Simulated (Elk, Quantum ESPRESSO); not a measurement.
# Code comparison for ErCo3Ge2 (P6mm, 6 atoms in the cell)

Self-consistent single point.

```
ErCo3Ge2
1.0
    5.13753     0.00000     0.00000
   -2.56876     4.44923     0.00000
    0.00000     0.00000     3.60844
Er Co Ge
1 3 2
Direct
  0.00000   0.00000   0.88881
  0.50000   0.50000   0.45952
  0.00000   0.50000   0.45952
  0.50000   0.00000   0.45952
  0.66667   0.33333   0.96314
  0.33333   0.66667   0.96314
```
Moments meant for the start (each program seeds them in its own way; μB, in the order of the atoms Er Co Co Co Ge Ge): 3.0 0.0 0.0 0.0 0.0 0.0.

All programs got the same cell, k-point mesh and kind of occupations, and the same starting moments (in Quantum ESPRESSO's words: occupations = smearing; smearing = fermi-dirac; degauss = 0.0073499 Ry; nspin = 2; K_POINTS = automatic 4 4 5 0 0 0); potentials, basis and cutoffs are each program's usual ones.

```csv
code,model,size of the net moment (μB/atom),k-points,cutoff
Quantum ESPRESSO,"PBEsol, SSSP 1.1.2 efficiency (PBE) pseudopotentials",0.48,12,50 Ry
Elk,"PBEsol, all-electron FP-LAPW, Elk's shipped species files, default APW+lo basis",0.47,20,rgkmax 7
```

The spread over the programs that give each value: size of the net moment within 0.01 μB/atom.

The starting cell comes from a database of computed structures (which also holds hypothetical and non-ambient phases and stackings), without a prior relaxation at this level. Its lattice was rescaled by a random factor within 2.5 % of one. On Quantum ESPRESSO's run: Spin-orbit coupling is off. Only Er was given a starting moment; the Co atoms ended with small moments (about 0.1 μB each) parallel to it, and an antiparallel order of Er and Co was not tried. With U or open f shells several self-consistent states can exist. The f electrons are in the valence without U or exact exchange, which can misplace them near the Fermi level. Spin-orbit terms, which matter for f shells, are left out. Without a gap this mesh is coarse (it stands for a supercell whose shortest vector is 18 Å).

Q: Why do the programs differ, and what cannot be compared?

A: Differences of this kind can come from the potentials, where these differ, and from what each basis and cutoff leave unconverged. The zero of total energies and Fermi levels follows the potentials and each program's conventions, so they are not compared here. Elk treats all electrons, but the usual bases taken here (sphere radii, linearisation, local orbitals, empty states) were not tested for convergence, so the values are no reference for the others. Site moments depend on each program's spheres or projections; the total moment of the cell does not. The programs reduce the same mesh by symmetry to different extents, which changes the work and not the result.

The shared mesh is coarse (it stands for a supercell whose shortest vector is 18 Å), so the values are not converged in it.

Left out of this page: unnamed code (with a known weakness of the program); FLEUR (failed or unconverged).
